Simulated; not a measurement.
Levels about the gap of amorphous IGZO (In9Ga9Zn9O37) (64 atoms in a cell of 808 Å³, 5.84 g/cm³; zone centre alone, so wide bands show as single levels with stretches between that a denser mesh fills), at the geometry that PBE relaxed, where it gives 2.6 GPa on a denser mesh. Exact exchange is cut at the faces of this small cell, which leaves a finite-size error. The participation number counts the atoms over which a state spreads; weights are charges in smoothed Voronoi cells. The levels come from a single point, so bond lengths are those of that geometry. Method of the levels: HSE06, scalar-relativistic without spin-orbit coupling. Sampling: the zone centre alone; Fermi-Dirac width 0.01 eV; collinear spin, started from moments on atoms (the moments died out, so both spins have the same levels; the list is cut at both ends, where only one spin of a pair is shown). The usual formal charges leave 2 holes over, so the level spacing at the Fermi energy parts defect or band states and needn't be the band gap. At PBE the levels at the filled edge of the gap are localised (band-tail or defect states). With spare charge at the zone centre alone, a hybrid can open a spacing that a denser mesh would close.

It comes from a melt-quench run on a machine-learned potential (CHGNet), relaxed afterwards by DFT. O atoms were pushed apart under 1.9 Å during the dynamics, to hinder bonds among them. The hot cell started wider than the set density and was brought back towards it in steps. It is the lowest in DFT energy of 2 quenches. It is a model cell: composition and starting density were chosen by hand, and all elements were melted together. No dispersion term was used. Its density started from a set value of 5.84 and ended at 5.84 g/cm³. Cooling (nominally 210 K/ps over its main leg) ran many orders faster than in experiment, which tends to leave more defects and strain. One small periodic cell is one sample of the glass; other quenches scatter about these values. The volume was held where the preparation left it, at a PBE pressure of 2.6 GPa. Stress components on the final sampling reach 3.8 GPa.

```csv
"E - E(highest filled), eV",filling,spin,participation number,largest on,weight O,weight In,weight Zn,weight Ga
-0.49,filled,dn,19.0,"O, 4 neighbours",0.86,0.03,0.10,0.02
-0.39,filled,up,8.4,"O, 3 neighbours",0.82,0.04,0.13,0.01
-0.39,filled,dn,8.4,"O, 3 neighbours",0.82,0.04,0.13,0.01
-0.27,filled,up,10.5,"O, 3 neighbours",0.84,0.03,0.12,0.01
-0.27,filled,dn,10.5,"O, 3 neighbours",0.84,0.03,0.12,0.01
0.00,filled,dn,2.4,"O, 3 neighbours",0.90,0.02,0.07,0.01
0.00,filled,up,2.4,"O, 3 neighbours",0.90,0.02,0.07,0.01
2.22,empty,dn,56.6,"In, 5 neighbours",0.51,0.22,0.14,0.13
2.22,empty,up,56.6,"In, 5 neighbours",0.51,0.22,0.14,0.13
4.76,empty,up,10.9,"O, 4 neighbours",0.73,0.08,0.08,0.11
4.76,empty,dn,10.9,"O, 4 neighbours",0.73,0.08,0.08,0.11
4.82,empty,dn,12.5,"In, 5 neighbours",0.55,0.33,0.07,0.06
4.82,empty,up,12.5,"In, 5 neighbours",0.55,0.33,0.07,0.06
5.31,empty,up,30.8,"In, 5 neighbours",0.62,0.24,0.06,0.07
```

Most localised among these is the filled level at +0.00 eV, on a O atom, which has 3 neighbours (Zn 1.88 Å, Zn 1.93 Å, In 2.07 Å).
